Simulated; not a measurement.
```
CELL_PARAMETERS angstrom
      3.51016     0.00000     0.00000
     -1.75508     3.03989     0.00000
      0.00000     0.00000    27.82000
ATOMIC_POSITIONS crystal
  Te 0.66667 0.33333 0.32471
  W  0.33333 0.66667 0.39032
  Te 0.66667 0.33333 0.45570
  Se 0.00000 0.00000 0.56352
  Ti 0.33333 0.66667 0.61886
  Se 0.66667 0.33333 0.67493
```

The numbers are results of PBE+D3(BJ) (plane waves to 420 eV, PAW), not measurements. Scalar-relativistic, without spin–orbit coupling, which with elements this heavy can move edges by tenths of an eV; the runs are not spin-polarised. Its k-point mesh 15×15×1, Fermi–Dirac width 0.05 eV. A dipole correction is on.

Task: Name the layers and their stacking, and give its binding and band alignment.

Result: TiSe2 (1×1) on WTe2 (1×1), started at parallel, shifted by (1/3,2/3) (WTe2 trigonal-prismatic (1H), a metastable form; TiSe2 octahedral (1T), without its charge-density wave, which the 1×1 cell can't hold; facing atoms over hollows or bridges; layers strained to one cell).
The step of the vacuum level across the stack (top less bottom) is +0.72 eV and the in-plane strain of TiSe2 against the same sheet relaxed alone is +0.8 %. The interaction energy of the frozen layers is -35.6 meV/Å². The interaction energy without the D3 term at this geometry is +4.7 meV/Å² and the work functions of the lower and upper faces is 4.64 and 5.36 eV. The electron and hole barriers of WTe2, by shifting the isolated sheet's edges rigidly with the potential inside it is 1.17 and 0.02 eV and the work function of the TiSe2 layer alone, frozen as in the stack, at the face that would meet WTe2 comes out as 5.29 eV. The electron barrier by the Schottky–Mott rule, from the layers frozen as in the stack comes out as 1.83 eV.
